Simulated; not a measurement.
A structure of Al-slab on MoSSe (a run towards one local minimum of the spacing) (MoSSe trigonal-prismatic (1H); layers strained to one cell) off equilibrium:

```
CELL_PARAMETERS angstrom
      5.57224     0.00000     0.00000
     -2.78612     4.82570     0.00000
      0.00000     0.00000    31.11300
ATOMIC_POSITIONS crystal
  S  0.33333 0.00000 0.28927
  S  0.66667 0.66667 0.28927
  S  0.00000 0.33333 0.28927
  Mo 0.33333 0.33333 0.33844
  Mo 0.66667 0.00000 0.33844
  Mo 0.00000 0.66667 0.33844
  Se 0.33333 0.00000 0.39373
  Se 0.66667 0.66667 0.39373
  Se 0.00000 0.33333 0.39373
  Al 0.00000 0.00000 0.48693
  Al 0.00000 0.50000 0.48693
  Al 0.50000 0.00000 0.48693
  Al 0.50000 0.50000 0.48693
  Al 0.16667 0.33333 0.56153
  Al 0.16667 0.83333 0.56153
  Al 0.66667 0.33333 0.56153
  Al 0.66667 0.83333 0.56153
  Al 0.33333 0.16667 0.63613
  Al 0.33333 0.66667 0.63613
  Al 0.83333 0.16667 0.63613
  Al 0.83333 0.66667 0.63613
  Al 0.00000 0.00000 0.71073
  Al 0.00000 0.50000 0.71073
  Al 0.50000 0.00000 0.71073
  Al 0.50000 0.50000 0.71073
```

Level of theory: PBE+D3(BJ) (plane waves to 420 eV, PAW). Spin–orbit coupling is left out; the runs are not spin-polarised. Its k-point mesh 9×9×1, Fermi–Dirac width 0.05 eV. A dipole correction is on.

Q: What forces act on the atoms (eV/Å, in the order given)?

A: 
```
atom      Fx      Fy      Fz
----  ------  ------  ------
S1     0.005   0.000  -0.030
S2    -0.002  -0.005  -0.030
S3    -0.003   0.004  -0.030
Mo4    0.004   0.025   0.009
Mo5   -0.023  -0.009   0.009
Mo6    0.020  -0.016   0.009
Se7    0.056  -0.011   0.088
Se8   -0.038  -0.043   0.088
Se9   -0.019   0.054   0.088
Al10   0.000   0.000   0.007
Al11   0.015  -0.007  -0.096
Al12  -0.014  -0.009  -0.096
Al13  -0.001   0.016  -0.096
Al14  -0.004  -0.004   0.160
Al15  -0.001   0.006   0.160
Al16   0.000   0.000   0.206
Al17   0.006  -0.002   0.160
Al18   0.016  -0.004  -0.192
Al19   0.000   0.000  -0.184
Al20  -0.005   0.016  -0.192
Al21  -0.011  -0.012  -0.192
Al22   0.000   0.000   0.028
Al23   0.002  -0.015   0.041
Al24  -0.014   0.006   0.041
Al25   0.012   0.009   0.041
```
